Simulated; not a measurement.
Base system: KTaO3 in the cubic perovskite structure (space group Pm-3m, No. 221).

```xyz
5
Lattice="4.0244 0.0000 0.0000 0.0000 4.0244 0.0000 0.0000 0.0000 4.0244" Properties=species:S:1:pos:R:3 pbc="T T T"
K      0.0000     0.0000     0.0000
Ta     2.0122     2.0122     2.0122
O      2.0122     0.0000     2.0122
O      0.0000     2.0122     2.0122
O      2.0122     2.0122     0.0000
```

Cartesian axes are those of the cell as printed.

Calculations: unnamed code, PBE, PAW, cutoff 420 eV, without spin-orbit coupling.

Base values:

```
Item       Result
--------  -------
Band gap  2.16 eV
```

Now apply this change: biaxial strain +1.50 %, plane normal [111], relaxed out of plane (Cartesian); in-plane vectors clamped, the third vector and the atoms free.

Problem. What does the calculation give for the hole mass, electron mass, energy relative to the base and band gap after the change?

Solution. The hole mass is 2.4 mₑ out of plane, 1.3 mₑ in plane (at R); the electron mass amounts to 0.49 mₑ out of plane, 0.38 mₑ in plane (at Γ); the energy goes up by 6.3 meV/atom; the band gap decreases by 0.11 eV (2.16 eV → 2.05 eV).

With Ta present, leaving out spin-orbit coupling can change the band edges. Masses are band curvatures over ±0.01 Å⁻¹ around the edge. No phonon test of stability was made.
